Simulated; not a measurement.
Starting geometry of a relaxation of a model of amorphous silicon (Si80), as a machine-learned potential (CHGNet) left it. It is a model cell: composition and starting density were chosen by hand, and all elements were melted together.

```xyz
80
Lattice="11.6609 0.0000 0.0000 0.0000 11.6609 0.0000 0.0000 0.0000 11.6609" Properties=species:S:1:pos:R:3 pbc="T T T"
Si     3.2224     0.2475     0.3568
Si     4.6499     2.1823     3.4758
Si     3.2175    10.2386     3.4477
Si     2.2110     5.4599     2.5888
Si     2.4786     3.0623     3.0223
Si     9.2101     2.6902     5.8157
Si     5.0628     9.6870     9.0038
Si     9.4090     4.4476     8.5878
Si     5.5251     2.4303     5.7282
Si     7.8481    10.8382     9.7527
Si     3.1869     3.2414     9.8722
Si     9.4255     1.1792     4.0857
Si    11.0960    11.3050     4.6370
Si     7.2970     4.1364     5.5136
Si     3.0343     4.8590     6.1300
Si     0.1267     8.0386     0.2868
Si     7.1280     7.5152     6.7552
Si     5.7102     4.5229     1.5610
Si     2.6432     9.3243     8.4910
Si     7.4167     5.3738     0.1748
Si     0.7919     7.2870     5.7457
Si     9.8713     0.1114     8.9584
Si     2.6975     6.6372     4.5841
Si     6.3539     7.4612     4.5141
Si     5.7467     0.2680     9.4725
Si    11.2275    11.4923    10.9743
Si     9.9941     7.6089    10.4672
Si     1.7597     2.9684     5.2309
Si     4.1960     8.4556     4.6360
Si     0.0437     4.1637     8.1865
Si     6.4491     2.9141     0.0001
Si     4.5977     1.7153    10.8939
Si     0.9738     2.5610     9.6005
Si     3.6925     5.3665    10.6113
Si     8.0743     8.8663    11.0195
Si     8.7598     4.3462     2.1254
Si     2.9011     1.4078     6.5861
Si     9.5709     2.1338     1.9216
Si     6.6567     1.5442     7.7462
Si     2.1799     8.5427    10.8777
Si    10.3631     8.0685     8.2253
Si     1.5429     0.6257     8.3547
Si     4.5842    10.3714     1.5406
Si     7.8371     1.1628     0.6818
Si     8.4452     8.0436     3.3974
Si     9.1623     6.3523     7.1127
Si     8.5535     9.5036     1.5438
Si     3.9742     3.2725     7.6706
Si     0.1143     6.1638     1.7449
Si     9.8671     6.1628     3.1791
Si     7.6652    11.3140     4.2094
Si     6.1755    11.5112     6.0114
Si     0.6271     9.0400     7.2680
Si     6.8716    11.1006     1.9859
Si     0.8980    10.9550     2.8287
Si     4.0786     0.2689     4.8680
Si     7.0109     9.7566     7.5568
Si     5.1115     7.0608     8.0508
Si     9.3574     9.9907     7.2983
Si     5.9310     5.6188     9.8454
Si     9.3098     9.7061     4.8612
Si     1.5786     1.3220     1.7055
Si     4.2462     8.2864     0.4672
Si    11.5404    11.2638     6.9891
Si    10.8378     4.2845     0.6233
Si     5.9517     8.0079    10.4960
Si     1.8549    10.9003    10.3134
Si     1.4803     5.9201     7.5710
Si     8.9047     2.1141     8.0789
Si     3.9704     6.0501     1.1885
Si    10.6302     5.8779     5.3417
Si    11.6079     2.0394     0.1389
Si     4.3114     9.7338     6.6569
Si     5.4128     5.5738     6.1213
Si    11.3102     3.6984     5.9024
Si    10.9710    10.0509     1.2055
Si     6.6986     3.4492     3.3466
Si     2.8323     6.9794     9.1400
Si     9.4529     5.3308    10.7148
Si     6.2311     4.0410     7.9184
```

Level of theory: PBE, scalar-relativistic without spin-orbit coupling (plane waves to 420 eV, PAW). Sampling: one k-point at (1/4, 1/4, 1/4); Fermi-Dirac width 0.05 eV; no spin polarisation. One k-point is coarse where levels lie close to the Fermi energy, as here: forces can move by some tenths of an eV/Å on a denser mesh. The cell may change its volume and shape.

Bonds are counted up to Si-Si 2.70 Å.

Problem. What does the relaxation do?

Solution. The energy falls by 79 meV/atom in 33 steps, and the largest force component goes from 1.03 to 0.023 eV/Å. The run converged. The volume changes by +2.0 %, to 1616.8 Å³ (the energy change holds a step of up to some meV/atom where a fresh plane-wave basis is taken at the new cell). Stress components of up to 0.0 GPa stay. Mean coordination at one set of cut-offs (metal atoms count anions alone where O, N, F or Cl are present): Si 4.28 to 4.08. A later run seeded with moments lost them.

Problem. Which 6 atoms move most, and how (Å, apart from the cell's own change and a common shift)?

Solution. 
| atom | dx | dy | dz |
|---|---|---|---|
| Si74 | 0.34 | -0.61 | -1.97 |
| Si73 | 0.27 | -1.45 | -0.07 |
| Si18 | 0.48 | 1.35 | 0.24 |
| Si58 | 0.14 | -0.87 | -0.57 |
| Si10 | -0.06 | 0.60 | 0.81 |
| Si77 | -0.16 | 0.03 | -0.83 |
